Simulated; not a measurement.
Surface energy of the (10-11) surface of hcp Os in its 1x1 cell, outermost plane spacing 0.35 Å in the ideal cut, worked from total energies, which count from the potentials' own zero.

All values below come from PBE (plane waves to 420 eV, PAW).

Model: 12-atom slab, 10.8 Å thick at the start, 14x8x1 mesh, Fermi-Dirac 0.1 eV, dipole correction, all atoms relaxed; held to the part of the start's symmetry that mesh and held atoms allow; no spin, no spin-orbit, no U.

```csv
quantity,value
"slab, Os12",-136608.6336 eV
"bulk cell, Os2, on the slab's in-plane mesh",-22769.0923 eV
area of one face,13.655 Å²
```

### Question
What surface energy follows, as the mean over the slab's two faces?

### Answer
the slab holds N = 6 bulk cells, so E(slab) − N·E(bulk) = 5.920 eV. Divided by 2A = 27.31 Å² this is 216.8 meV/Å², and with 1 eV/Å² = 16.02 J/m², γ = 3.47 J/m².
